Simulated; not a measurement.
The starting structures come from a database of crystals and need not be the phases stable at ambient conditions.

 Where the default PAW files enter, the runs use the earlier of the program's two default sets.

# Evanescent states of LaCuSeO (P4/nmm, not sure to be the ambient phase, 8 atoms a cell, 18.3 Å³ an atom) along the normal of (100)

Level of theory: r2SCAN (plane waves, PAW).

No gap correction and no spin-orbit coupling; mid-gap values are interpolated between computed energies.

Energies count from the valence-band top; κ is the least over a 8×4 mesh across the current.

```
E (eV)  κ (1/Å)  where
------  -------  -----
0.05      0.060      Γ
0.15      0.099      Γ
0.25      0.123      Γ
0.35      0.139      Γ
0.45          ?      Γ
0.55          ?      Γ
0.65          ?      Γ
0.75          ?      Γ
0.85          ?      Γ
0.95          ?      Γ
1.05          ?      Γ
1.15          ?      Γ
1.25          ?      Γ
1.35          ?      Γ
1.45          ?      Γ
1.55      0.149      Γ
1.65      0.138      Γ
1.75      0.111      Γ
1.85      0.058      Γ
```

### Question
What belongs in the gaps?

### Answer

- 0.45, κ (1/Å): 0.151
- 0.55, κ (1/Å): 0.160
- 0.65, κ (1/Å): 0.166
- 0.75, κ (1/Å): 0.171
- 0.85, κ (1/Å): 0.173
- 0.95, κ (1/Å): 0.174
- 1.05, κ (1/Å): 0.174
- 1.15, κ (1/Å): 0.172
- 1.25, κ (1/Å): 0.169
- 1.35, κ (1/Å): 0.164
- 1.45, κ (1/Å): 0.158
